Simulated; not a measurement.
SrO under load (space group R-3m), the program with PBE, rigid bands. Condition of this run: biaxial stress in (111) of 5.4 GPa (compression positive) (the target of the relaxation). Band gap 3.24 eV, N_c = 3.37e19 cm⁻³ and N_v = 1.76e20 cm⁻³ at 300 K, conductivity masses of 0.508 mₑ (electrons) and 1.44 mₑ (holes). Take k_BT = 0.02585 eV.

Problem. A film of it is 3 nm thick. Estimate the confinement energies in an infinite well.

Solution. ħ²π²/(2m t²) = 0.376 eV·nm²/(m/mₑ × t²) gives 82.2 meV for electrons and 29.0 meV for holes, so the gap would widen to about 3.35 eV. Finite barriers and nonparabolic bands lower this, and with several valleys or bands the heaviest mass along the normal sets the lowest level, not this average.

Problem. What thermal injection velocity √(2k_BT/πm) limits a ballistic channel?

Solution. 7.55e6 cm/s for electrons and 4.48e6 cm/s for holes, a ratio of √(m_h/m_e) = 1.68, for dilute carriers.

Problem. Find the intrinsic carrier density and the intrinsic Fermi level.

Solution. n_i = √(N_c N_v) exp(−E_g/2k_BT) = 7.70e19 × exp(−62.66) = 4.7e-8 cm⁻³. The level lies (k_BT/2) ln(N_v/N_c) = 21 meV from mid-gap (positive towards the conduction band). Each 0.1 eV added to the gap lowers n_i by a factor of 6.9.

Rigid bands with the computed gap; masses take one relaxation time for all states. Spin-orbit coupling is left out; where it splits the top of the valence band, N_v and the p-type Seebeck coefficient come out somewhat high without it. Geometry: cell and atoms relaxed with PBEsol.
